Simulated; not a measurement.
Effect of uniaxial strain ε_zz = −0.50 % on GaN

The parent structure is GaN in the zinc blende structure (space group F-43m, No. 216; a = 4.455 Å). Axes: x, y, z lie along the cube axes.

The change: the cell is compressed by 0.50 % along z with no lateral relaxation, atoms relaxed at fixed cell.

Method: plane-wave PAW DFT at the LDA level (unnamed code 420 eV), no SOC. Settings: 13×13×13 k-points, 0.05 eV Fermi–Dirac smearing.

```csv
quantity,base,changed,shift
space group,F-43m (No. 216),I-4m2 (No. 119),–
shortest interatomic distance,1.929 Å,1.926 Å,-0.003 Å
energy relative to the base (free energy F),0 meV/atom,+0.2 meV/atom,+0.2 meV/atom
"pressure (mean of the normal stresses, compression positive)",0.00 GPa,1.03 GPa,+1.024 GPa
band gap,1.96 eV,1.97 eV,+0.017 eV
gap character,direct at Γ,direct at Γ,–
electron mass,0.18 mₑ (at Γ),0.18 mₑ (at Γ),–
hole mass,–,"0.18 mₑ along z, 0.85 mₑ across (at Γ)",–
"valence-band top at Γ (three highest levels, from the VBM)","0.00, 0.00, 0.00 eV","0.00, -0.02, -0.02 eV",–
"valley order (the lowest conduction-band minima on the path, energy above the VBM, named in the base's zone)",Γ 1.96 eV; X along ⟨100⟩ 3.27 eV,Γ 1.97 eV; X along [001] 3.23 eV; X along [100] 3.27 eV,–
"stress (xx, yy, zz, yz, xz, xy; compression positive)",–,"(0.81, 0.81, 1.45, 0.00, 0.00, 0.00) GPa",–
```

Cost of the whole job for the changed cell (relaxation, final SCF and bands): roughly 15 core-seconds.

Effective masses come from finite differences of ±0.01 Å⁻¹. Stability against distortions was not tested. This is not the structure that GaN has at room temperature and ambient pressure. k-point labels follow each cell's own Brillouin zone.
